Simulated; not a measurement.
Unnamed-code run on La3Ga (Pm-3m, 4 atoms in the cell): self-consistent single point.

Level of theory: LDA (PW92), PAW files made with PBE (plane waves; the unnamed code).

```yaml
crystal:
  lattice:
    - [4.93068, 0.00000, 0.00000]
    - [0.00000, 4.93068, 0.00000]
    - [0.00000, 0.00000, 4.93068]
  atoms:
    - { symbol: La, position: [0.00000, 0.50000, 0.50000] }
    - { symbol: La, position: [0.50000, 0.00000, 0.50000] }
    - { symbol: La, position: [0.50000, 0.50000, 0.00000] }
    - { symbol: Ga, position: [0.00000, 0.00000, 0.00000] }
```

Reference input (self-consistent single point, DFT, PBEsol, plane waves, PAW files made with PBE): basis.ecutwfc = 30.9 Ry; kpoints.mp_grid.grid = 5 5 5; hamiltonian.xc = pbesol; hamiltonian.pseudopotentials = {kind: paw} (the program's default PAW files); scf.occupations.method = gaussian; scf.occupations.width = 0.02 Ry. This run's input differs from it in these lines:

Unnamed-code input:
```diff
@@ -15,3 +15,3 @@
 hamiltonian:
-  xc: pbesol
+  xc: lda
   pseudopotentials: { paw: { folder: ./paw }, kind: paw }
```

Output (repeated stretches shortened):

```
SCF iter   1: F=—  HF=-21939.157520 eV  |F-HF|=—  |Δ(HF+E_count)|=         —  Δρ=4.83e-2  dr2=7.81e0  ethr=3.10e-3  ⟨swp⟩=4.9  Hψ=1189  notcnv=0
all-band conjugate gradients solve this SCF's bands
preconditioner: auto → Kerker (q_TF=auto, 2.326 Å⁻¹)
SCF iter   2: F=—  HF=-21937.573353 eV  |F-HF|=—  |Δ(HF+E_count)|=    1.58e0  Δρ=2.13e-2  dr2=1.68e0  ethr=3.10e-3  ⟨swp⟩=3.0  Hψ=545  notcnv=0
   [... lines left out ...]
SCF iter   6: F=—  HF=-21937.055885 eV  |F-HF|=—  |Δ(HF+E_count)|=   4.29e-4  Δρ=1.87e-4  dr2=3.01e-5  ethr=2.78e-6  ⟨swp⟩=2.0  Hψ=364  notcnv=0
SCF iter   7: F=—  HF=-21937.055925 eV  |F-HF|=—  |Δ(HF+E_count)|=   3.99e-5  Δρ=6.46e-5  dr2=6.19e-6  ethr=6.54e-8  ⟨swp⟩=2.9  Hψ=591  notcnv=0
SCF iter   8: F=—  HF=-21937.055924 eV  |F-HF|=—  |Δ(HF+E_count)|=   6.55e-7  Δρ=2.22e-5  dr2=4.14e-7  ethr=1.35e-8  ⟨swp⟩=2.0  Hψ=378  notcnv=0
SCF iter   9: F=-21937.055924 eV  HF=-21937.055924 eV  |F-HF|=5.64e-9  |Δ(HF+E_count)|=   1.29e-7  Δρ=3.56e-6  dr2=1.43e-8  ethr=2.17e-10  ⟨swp⟩=9.4  Hψ=1545  notcnv=0
SCF 1 converged in 9 iterations: F = -21937.055924 eV  dr2 = 1.43e-8
Free energy (F): -21937.055924 eV
Internal energy: -21936.871478 eV  (E = F + TS)
E sigma→0 (E₀):  -21936.963701 eV
Entropy (-TS):   -0.184446 eV (-46.111 meV/atom)
Fermi energy:    11.406788 eV
--- Forces (eV/Å), atoms counted from 1 ---
  atom   1  La     0.00000000    -0.00000000     0.00000000
   [... zero for the other atoms too ...]
--- Stress (GPa, compression-positive) ---
       -3.829758      -0.000000       0.000000
        0.000000      -3.829758       0.000000
       -0.000000       0.000000      -3.829758
  P = ⅓ Tr σ = -3.8298 GPa (-38.298 kbar)
  The stress holds the Pulay correction. Without it, at fixed plane waves, as pw.x and ABINIT print it: P = -3.8388 GPa
```

The run converged in 9 iterations. Against the reference run the pressure goes from -2.27 to -3.83 GPa.

The starting cell comes from a database of computed structures (which also holds hypothetical and non-ambient phases and stackings), without a prior relaxation at this level. With a pressure of about -4 GPa the cell is away from its equilibrium volume at this level. The unnamed code's pressure includes its estimate of the finite-basis (Pulay) stress.
